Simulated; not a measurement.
Consider HfO2 in the fluorite structure (space group Fm-3m, No. 225; a = 5.044 Å). Axes: x, y, z lie along the cube axes.

One thing is altered: strain tensor (xx, yy, zz, yz, xz, xy) = (−1.40, −0.83, −0.60, −0.09, +0.50, −0.21) %; the atoms relax in the strained cell.

Levels (PAW): PBEsol (420 eV, no SOC); r2SCAN (500 eV, without spin-orbit coupling); HSE06 (420 eV, spin-orbit coupling left out).

At the geometry relaxed with PBEsol, these levels gave the following band gaps, in shuffled order: (a) 4.35 eV, (b) 3.70 eV, (c) 5.46 eV.

### Question
Match each gap to its level.

### Answer
(a) r2SCAN; (b) PBEsol; (c) HSE06.

Single points use the geometry relaxed with PBEsol. HSE06 gaps are upper bounds (no full band path). With Hf present, leaving out spin-orbit coupling can change the band edges. No phonon test of stability was made. This is not the structure that HfO2 has at room temperature and ambient pressure.
